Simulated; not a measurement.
Data:

End structure of a constructed model of the (111)A surface of zinc-blende AlP, from a spin-polarised start (in the relaxation 2 Al–P bonds formed), Al-terminated, 2x2 P adatom set at T1, which moved to T4 (over a second-layer P, bonded to three Al) (bottom of the slab: 3 H on 4 bottom sites):

```
CELL_PARAMETERS angstrom
      7.78987     0.00000     0.00000
     -3.89494     6.74623     0.00000
      0.00000     0.00000    33.50000
ATOMIC_POSITIONS crystal
  P  0.00237 0.99803 0.28831
  P  0.49605 0.99802 0.28832
  P  0.00237 0.50435 0.28831
  P  0.50026 0.50013 0.27583
  Al 0.34596 0.19153 0.30778
  Al 0.83360 0.16680 0.30841
  Al 0.34596 0.65443 0.30778
  Al 0.80886 0.65443 0.30778
  P  0.33333 0.16667 0.37917
  P  0.83333 0.16667 0.37917
  P  0.33333 0.66667 0.37917
  P  0.83333 0.66667 0.37917
  Al 0.16667 0.33333 0.40291
  Al 0.66667 0.33333 0.40291
  Al 0.16667 0.83333 0.40291
  Al 0.66667 0.83333 0.40291
  P  0.16718 0.33359 0.47479
  P  0.66732 0.33362 0.47478
  P  0.16736 0.83368 0.47232
  P  0.66732 0.83371 0.47478
  Al 0.00379 0.99720 0.49744
  Al 0.49448 0.99724 0.49745
  Al 0.00379 0.50660 0.49744
  Al 0.50066 0.50033 0.49927
  P  0.00807 0.99342 0.56821
  P  0.48688 0.99344 0.56822
  P  0.00807 0.51465 0.56821
  P  0.50098 0.50049 0.57171
  Al 0.33584 0.17010 0.59695
  Al 0.83435 0.16718 0.57828
  Al 0.33584 0.66575 0.59695
  Al 0.83148 0.66574 0.59694
  P  0.34019 0.17848 0.67117
  P  0.83456 0.16728 0.64513
  P  0.34019 0.66170 0.67117
  P  0.82339 0.66169 0.67117
  Al 0.10476 0.30238 0.68958
  Al 0.69964 0.30238 0.68960
  Al 0.16791 0.83396 0.67593
  Al 0.69964 0.89726 0.68960
  H  0.99810 0.00225 0.24580
  H  0.50446 0.00223 0.24580
  H  0.99810 0.49585 0.24580
  P  0.83476 0.16738 0.74030
```

Model: 44-atom slab, 17.3 Å thick at the start with caps and adatoms, 3x3x1 mesh, Fermi-Dirac 0.025 eV, dipole correction, 8 atoms held, the rest relaxed; start symmetry kept, larger cells not searched; spin-polarised from one start with parallel moments (other orders not tried), no spin-orbit, no U. The starting moment vanished. In PBE it lies 0.04 eV a 1x1 cell over the lowest computed structure of the same composition (2x2 P adatom at H3).

**Question.** What is the computed highest filled level below the top vacuum level (unnamed code with PBE)?

**Answer.** 5.33 eV

**Question.** Estimate the gap of the slab on its k-mesh that PBE returns for this input.

**Answer.** 0.66 eV
